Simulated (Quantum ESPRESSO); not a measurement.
## Equation of state of zinc-blende BeS (space group 216): energy against volume (Quantum ESPRESSO, PBE)

```yaml
crystal:
  lattice:
    - [0.00000, 2.39170, 2.39170]
    - [2.39170, 0.00000, 2.39170]
    - [2.39170, 2.39170, 0.00000]
  atoms:
    - { symbol: Be, position: [0.00000, 0.00000, 0.00000] }
    - { symbol: S, position: [0.75000, 0.75000, 0.75000] }
```

Method of the run: PBE, GBRV 1.5 ultrasoft (PBE) pseudopotentials (plane waves; Quantum ESPRESSO). Settings: ecutwfc = 52 Ry; ecutrho = 260 Ry; occupations = smearing; smearing = fd; degauss = 0.000734986 Ry; potentials = {Be: be_pbe_v1.4.uspp.F.UPF, S: s_pbe_v1.4.uspp.F.UPF}; K_POINTS = automatic 12 12 12 0 0 0; conv_thr = 1e-10 Ry. The cell above is the first row's. The rows scale it uniformly. In all rows fractional positions and the k mesh are held. E is the free energy at the stated smearing, counted from the lowest row.

| V (Å^3/atom) | E (meV/atom) |
|---|---|
| 13.681 | ? |
| 13.979 | 5.79 |
| 14.276 | 0.99 |
| 14.573 | 0.00 |
| 14.871 | 2.47 |
| 15.168 | 8.09 |
| 15.466 | 16.54 |
| 15.763 | 27.58 |
| 16.060 | 40.95 |

Task: Fit E against V with the third-order Birch-Murnaghan form, a cubic in V^(-2/3), and predict the withheld value at V = 13.681.

Result: With u = V^(-2/3) - 0.164, the rows have u = 0.008325, 0.005927, 0.003610, 0.001364, -0.000802, -0.002905, -0.004935, -0.006902. Least squares gives E = 5.632 - 2775.77·u + 337592·u² - 229548·u³. Residuals (row less fit): 0.002, -0.002, 0.000, -0.003, 0.015, -0.010, 0.000, 0.002; standard error 0.009 (degrees of freedom: 4). Its minimum lies at u = 0.004129, so V0 = (0.168129)^(-3/2) = 14.51. There d²E/du² = 669500 and d³E/du³ = -1377000, so B0 = (4/9) × 14.51^(-7/3) × 669500 × 0.160218 = 92.9 GPa (the last factor turns the table's units into GPa), and B0' = 4 + (2/3) × 0.168129 × (-1377000)/669500 = 3.8. The program's pressures in the fitted runs (not shown) pass through zero at V = 14.51, 0.00 % from this V0. At the withheld row, u = 0.010819, so E = 5.632 - 2775.77 × 0.010819 + 337592 × 0.010819² - 229548 × 0.010819³ = 14.826 meV/atom. The calculation gives 14.81 meV/atom, 0.016 meV/atom below the prediction (under 0.05 % of the range of E in the table). The row lies outside the fitted rows, so this is an extrapolation. From the scatter of the fitted rows alone, a prediction at this place has a standard error of 0.027 meV/atom, so the miss is 0.6 times that.

Carrying the step between the two nearest rows on in a straight line would have given 10.61, off by 4.20; series whose last step already gives the withheld value aren't shown. The scan was laid around a cell of about the measured size, scaled by a guess for this functional. The runs keep the symmetry of the cell, so they don't test it for distortions. Cutoffs and mesh are single choices, not tested for convergence of this quantity. Series with a scatter that would blur these digits, or in which a gap closes, are not shown. Nor are scans whose minimum lies at an end fitted in this form.
